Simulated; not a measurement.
In on the Zn site (In_Zn) in zinc-blende ZnS: one set of geometries, relaxed with PBE, evaluated (PAW, plane waves to 420 eV, 500 eV under r2SCAN) with PBE, r2SCAN.

Details: 64-site cell; 2×2×2 shifted k-points; start: the Zn site; no spin–orbit coupling; energies good to tenths of an eV; flagged in the runs: a strain field that reaches the edge of the cell.

```json
[
 {"quantity": "host gap (eV)", "PBE": "2.01", "r2SCAN": "2.56"},
 {"quantity": "ε(+1/0) above the VBM (eV)", "PBE": "not bound", "r2SCAN": "not settled"},
 {"quantity": "ε(0/−1) above the VBM (eV)", "PBE": "not bound", "r2SCAN": "not settled"}
]
```

PBE narrows the gap by 0.55 eV against r2SCAN, the highest level run.

"Not bound" means that the carrier spreads over host band states in this cell; a shallow level, bound over tens of ångströms, can't be resolved here. In the −1 state the In atom relaxed well off the Zn site, as in a DX centre, so "not bound" for ε(0/−1) doesn't rule out electrons trapped by that distortion. "Not settled" means that these runs give no reliable level, bound or not.

The program is a quantum-chemistry and plane-wave code.
